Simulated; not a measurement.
**Rb: alloy series**

Base system: Rb in the bcc (W type) structure (space group Im-3m, No. 229; a = 5.575 Å).

The other end (x = 1) is Sr in the bcc (W type) structure (space group Im-3m, No. 229; a model cell): 51.05 Å³/atom, gap zero; this end may not be an ambient phase.

Sr replaces a fraction x of Rb; each row is one arrangement (x, atoms in the cell, starting space group or random), fully relaxed.

The values are results of an electronic-structure code, PBEsol, PAW, cutoff 420 eV, no spin-orbit coupling, not measurements.

Notes on the quantities. mixing energy: to 0.01 eV only: unlike meshes or grids; deviation of the volume from the linear: Vegard-type) interpolation.

| variant | mixing energy | density | deviation of the volume from the linear |
|---|---|---|---|
| base | – | 1.64 g/cm³ | – |
| x(Sr) = 0.333, 3 atoms, I4/mmm | +0.12 eV/atom | 2.01 g/cm³ | -4.9 % |
| x(Sr) = 0.5, 4 atoms, Cmme | +0.09 eV/atom | 2.22 g/cm³ | -6.0 % |
| x(Sr) = 0.75, 4 atoms, P4/mmm (arrangement A) | +0.07 eV/atom | 2.48 g/cm³ | -2.8 % |
| x(Sr) = 0.75, 4 atoms, P4/mmm (arrangement B) | +0.12 eV/atom | 2.52 g/cm³ | -4.5 % |

Each cell is one ordered arrangement of few atoms, which overstates ordering effects compared with a random alloy. No phonon test of stability was made. All final runs are without spin polarisation. An odd electron count without spin: RbSr3. Under x(Sr) = 0.333, 3 atoms, I4/mmm and x(Sr) = 0.75, 4 atoms, P4/mmm the cell changed shape so far that it is another structure. This is not the structure that Sr has at room temperature and ambient pressure.
